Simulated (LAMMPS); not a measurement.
Uniaxial tests with the axis varied; first case: a wire of Si (diamond structure), 30 Å across along [001] of the conventional cell, 3281 atoms, pulled at 1e+09 /s and 300 K to an engineering strain of 0.35.

Level of theory: classical MD, pair style sw, file Si.sw; code LAMMPS.

| axis | first peak stress | Young's modulus | strain there |
|---|---|---|---|
| 001 | 9.6 GPa | 89 GPa | 0.13 |
| 110 | 14 GPa | 120 GPa | 0.16 |
| 111 | 16 GPa | 120 GPa | 0.15 |
